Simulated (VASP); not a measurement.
# Ir: energy against volume

Ir (fcc, Fm-3m, 13.924 Å³/atom and stress up to 0.14 GPa in the relaxed cell, cube axes along x, y and z) under an equal strain ε along all three axes. LDA in VASP (plane waves, PAW), 480 eV, 20×20×20 Γ-centred mesh, Methfessel-Paxton smearing 0.10 eV.

Here V stands for volume and E for E less E0.

```
volume (Å³/atom)  E less E0 (meV/atom)  pressure (GPa)
----------------  --------------------  --------------
13.105                           68.85           28.46
13.306                           37.96           20.45
13.510                           16.54           13.04
13.716                            4.07            6.19
13.924                            0.00           -0.14
14.134                            3.87           -5.97
14.346                           15.17          -11.34
14.560                           33.49          -16.28
14.776                           58.37          -20.81
15.215                               ?               ?
```

Problem. Using the third-order Birch-Murnaghan form, a cubic in V^(-2/3), estimate the missing E at V = 15.215 from the other rows, showing the fit.

Solution. With u = V^(-2/3) - 0.173, the rows have u = 0.006904, 0.005088, 0.003291, 0.001521, -0.000221, -0.001937, -0.003626, -0.005290, -0.006928. Least squares gives E = 0.057 + 590.69·u + 1328649·u² + 4142106·u³. Residuals (row less fit): 0.021, -0.044, 0.001, 0.026, 0.009, 0.002, -0.017, -0.010, 0.011; standard error 0.027 (degrees of freedom: 5). Its minimum lies at u = -0.000223, so V0 = (0.172777)^(-3/2) = 13.92. There d²E/du² = 2652000, so B0 = (4/9) × 13.92^(-7/3) × 2652000 × 0.160218 = 405 GPa (the last factor turns the table's units into GPa). At the withheld row, u = -0.010138, so E = 0.057 + 590.69 × (-0.010138) + 1328649 × (-0.010138)² + 4142106 × (-0.010138)³ = 126.310 meV/atom. The calculation gives 126.23 meV/atom, 0.080 meV/atom below the prediction (0.1 % of the range of E in the table). The row lies outside the fitted rows, so this is an extrapolation. From the scatter of the fitted rows alone, a prediction at this place has a standard error of 0.109 meV/atom, so the miss is 0.7 times that.

In a metal these values are sensitive to mesh and smearing; energies are taken to zero smearing, stresses follow the free energy. The runs aren't spin-polarised. Spin-orbit coupling is left out, which can shift these values for the heavy elements here. Other structures, which can take over under pressure, weren't tried. The same form fitted to the pressure column gives B0' = 5.1. Rows are the converged runs of the series near zero and its far end; series whose fitted rows scatter by over a few per cent of the range, as at a crossing or softening among them, aren't shown in this form.
